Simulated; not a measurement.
**A computed series for PbF2: response to strain**

Base system: PbF₂ in the fluorite structure (space group Fm-3m, No. 225; a = 6.0007 Å). Axes: x, y, z lie along the cube axes.

Strains are applied to the cell and any free atomic positions relax; under biaxial strain the out-of-plane vector relaxes too.

Level of theory: PBE, PAW, cutoff 420 eV, no SOC.

```csv
"biaxial strain, plane normal [001], relaxed out of plane (%)",band gap (eV)
0,4.42
0.5,4.39
1,4.35
1.5,4.32
2,?
2.5,4.25
3,4.23
```

### Question
Fit E_g = E₀ + Dε (ε in %) to the rows shown and predict the withheld row.

### Answer
Least squares on the printed values gives E₀ = 4.42 eV, D = -65.1 meV per % of strain (largest residual 0.01 eV); this predicts 4.29 eV, and the run gives 4.28 eV, in agreement.

With Pb present, leaving out spin-orbit coupling can change the band edges. No phonon test of stability was made.
